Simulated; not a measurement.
# What x(S) = 0.5, 12 atoms, P2_1/c does to SiO2

Consider SiO₂ in the rutile structure (space group P4_2/mnm, No. 136; a = 4.185 Å, c = 2.669 Å).

The other end (x = 1) is SiS2 in the rutile structure (space group P4_2/mnm, No. 136; a hypothetical phase, not in the database extracts checked; a three-dimensional network of six-coordinate Si): 17.76 Å³/atom, gap 0.32 eV; this end may not be an ambient phase.

Modification: a fraction x = 0.5 of the O sites is given to S, ordered in a cell of 12 atoms (starting symmetry P2_1/c) and fully relaxed.

The values are results of r2SCAN, PAW, 500 eV (no spin-orbit coupling), not measurements. Γ-centred 7×6×7 mesh, Fermi–Dirac width 0.05 eV, for the changed cell.

| quantity | base | changed | shift |
|---|---|---|---|
| volume per atom | 7.79 Å³ | 14.69 Å³ | +6.90 Å³ |
| density | 4.27 g/cm³ | 2.87 g/cm³ | -1.40 g/cm³ |
| shortest interatomic distance | 1.760 Å | 1.668 Å | -0.092 Å |
| band gap | 6.51 eV | 3.24 eV | -3.276 eV |
| gap character (in this cell's own zone, which can be folded) | direct at Γ | indirect, k = (0.429, 0, 0.286) in the run's primitive reciprocal basis → k = (0.143, 1/3, -0.429) in the run's primitive reciprocal basis | – |
| mixing energy (against an end that may be hypothetical) | – | +172 meV/atom | – |
| deviation of the volume from the linear (Vegard-type) interpolation | – | +15.0 % | – |
| bowing parameter b of this ordering, from Eg = [1−x] Eg[0] + x Eg[1] − b x [1−x] | – | 0.7 eV | – |

These are small ordered cells, not random alloys; other orderings at the same x differ. Whether these cells are dynamically stable was not tested. Under x(S) = 0.5, 12 atoms, P2_1/c the cell changed shape so far that it is another structure. k-point labels follow each cell's own Brillouin zone.
